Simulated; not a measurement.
Adsorption energy and surface dipole of H2O on phosphorene, one in a 3x2 cell, started at the site 'hollow P-P-P #2', worked from the runs' numbers; total energies count from the potentials' own zero.

The numbers are results of PBE with D3(BJ) dispersion (plane waves to 420 eV, PAW), not measurements.

Set-up: 27 atoms; mesh 2x2x1; 0.01 eV smearing; dipole correction on; 1 atoms held, the rest relaxed; no symmetry held; no spin, no spin-orbit, no U. At the end no host atom lies within bonding distance. In D3-corrected PBE it is, or lies within 0.03 eV of, the lowest of the starts that converged.

```tsv
quantity	value
slab with the adsorbate	-18740.923 eV
clean slab, same cell and mesh	-18141.492 eV
reference, H2O(g)	-599.231 eV
area of the cell	91.74 Å²
change of the step from the bottom to the top vacuum level	0.234 eV
```

**Question.** What is the adsorption energy against this reference?

**Answer.** E(slab + adsorbate) − E(slab) − E(reference) = -0.20 eV, so in this state the adsorbate is more stable than in the reference, at a coverage of 1.09 a nm².

**Question.** What dipole does adsorption add to the slab along the outward normal (Helmholtz relation, ε₀ = 0.005526 e/(V·Å))?

**Answer.** p = −ε₀·A·ΔV = -0.119 e·Å = -0.57 D; its negative end points to the vacuum, which raises the vacuum level.
